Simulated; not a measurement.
**Response to strain in NaCl**

Base system: NaCl in the rock salt structure (space group Fm-3m, No. 225; a = 5.6955 Å). Axes: x, y, z lie along the cube axes.

Strains are applied to the cell and any free atomic positions relax; under biaxial strain the out-of-plane vector relaxes too.

All numbers come from PBE (PAW, no spin-orbit coupling).

```csv
"biaxial strain, plane normal [111], relaxed out of plane (%)",band gap (eV)
0,5.00
0.42,4.96
0.83,4.92
1.25,?
1.67,4.85
2.08,4.82
2.5,4.78
```

Question: Fit E_g = E₀ + Dε (ε in %) to the rows shown and predict the withheld row.

Answer: Least squares on the printed values gives E₀ = 5.00 eV, D = -86.6 meV per % of strain (largest residual 0.00 eV); this predicts 4.89 eV, and the run gives 4.89 eV, in agreement.

Whether these cells are dynamically stable was not tested.
